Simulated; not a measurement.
Consider GaSe in the beta-GaS type structure (space group P6_3/mmc, No. 194; a = 3.705 Å, c = 15.508 Å; layered, stacked along the Cartesian z axis). Axes: x lies along a and z along c of the hexagonal cell.

Modification: uniaxial strain ε_xx = −1.22 %, all other strain components held at zero, atoms relaxed at fixed cell.

Levels (PAW, earlier PAW set): PBEsol-D3(BJ) (420 eV, scalar-relativistic without spin-orbit coupling); r2SCAN (500 eV, no SOC); HSE06 (420 eV, without spin-orbit coupling); PBEsol+SOC (420 eV, with spin-orbit coupling).

One geometry, relaxed with PBEsol-D3(BJ), under each level:

The valence-band top lists the three highest levels at Γ (Kramers pairs under SOC), from the VBM.

| level | band gap | lowest conduction level above the VBM at special points | valence-band top at Γ |
|---|---|---|---|
| PBEsol-D3(BJ) | 0.82 eV | S 0.82 eV; Y 0.90 eV; Σ₀ 0.99 eV; C₀ 0.99 eV | 0.00, -1.12, -1.21 eV |
| r2SCAN | 1.25 eV | S 1.25 eV; Y 1.34 eV; Σ₀ 1.32 eV; C₀ 1.32 eV | – |
| HSE06 | 1.66 eV | S 1.67 eV; Y 1.76 eV; Σ₀ 1.66 eV; Γ 2.08 eV | – |
| PBEsol+SOC | 0.79 eV | S 0.79 eV; Y 0.87 eV; Σ₀ 0.96 eV; C₀ 0.96 eV | 0.00, -1.04, -1.17 eV |

Single points use the geometry relaxed with PBEsol-D3(BJ). The hybrid gap comes from the SCF mesh plus the semilocal run's edge points and a few special points and is an upper bound. The spin-orbit shifts are approximate. Whether these cells are dynamically stable was not tested. k-point labels follow each cell's own Brillouin zone.
